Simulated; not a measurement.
## ZnSe, carrier doping

Take ZnSe in the zinc blende structure (space group F-43m, No. 216) as the base.

```cif
data_SeZn
_chemical_formula_sum 'Se1 Zn1'
_space_group_name_H-M_alt 'P 1'
_space_group_IT_number 1
_cell_length_a 4.00608
_cell_length_b 4.00608
_cell_length_c 4.00608
_cell_angle_alpha 60.000
_cell_angle_beta 60.000
_cell_angle_gamma 60.000
loop_
_space_group_symop_operation_xyz
  'x, y, z'
loop_
_atom_site_label
_atom_site_type_symbol
_atom_site_fract_x
_atom_site_fract_y
_atom_site_fract_z
_atom_site_occupancy
Se1 Se 0.75000 0.75000 0.75000 1
Zn1 Zn 0.00000 0.00000 0.00000 1
```

Carriers are added at fixed cell with a uniform background; the Fermi–Dirac width is that of 300 K.

Calculations: r2SCAN (PAW, no SOC).

Notes on the quantities. Fermi level from band edge: Fermi level relative to the doped band's edge (positive inside the band; to 0.05 eV).

| variant | gap between the host's bands | Fermi level from band edge |
|---|---|---|
| undoped | 1.87 eV | – |
| electrons 1.0×10^21 cm⁻³ | 1.85 eV | +1.25 eV |
| electrons 2.0×10^21 cm⁻³ | 1.83 eV | +1.45 eV |
| electrons 5.0×10^21 cm⁻³ | 1.78 eV | +1.70 eV |
| electrons 1.0×10^22 cm⁻³ | 1.71 eV | +2.00 eV |
| holes 1.0×10^21 cm⁻³ | 1.89 eV | +0.20 eV |
| holes 2.0×10^21 cm⁻³ | 1.92 eV | +0.30 eV |
| holes 5.0×10^21 cm⁻³ | 2.00 eV | +0.50 eV |
| holes 1.0×10^22 cm⁻³ | … | … |

### Question
Complete the table.

### Answer

- holes 1.0×10^22 cm⁻³, gap between the host's bands: 2.13 eV
- holes 1.0×10^22 cm⁻³, Fermi level from band edge: +0.70 eV

Carriers are added with a uniform compensating background; total energy and stress of such cells depend on the potential's zero and are not compared. Relaxations keep the symmetry of their start, so a distortion to a lower symmetry or another phase is not found.
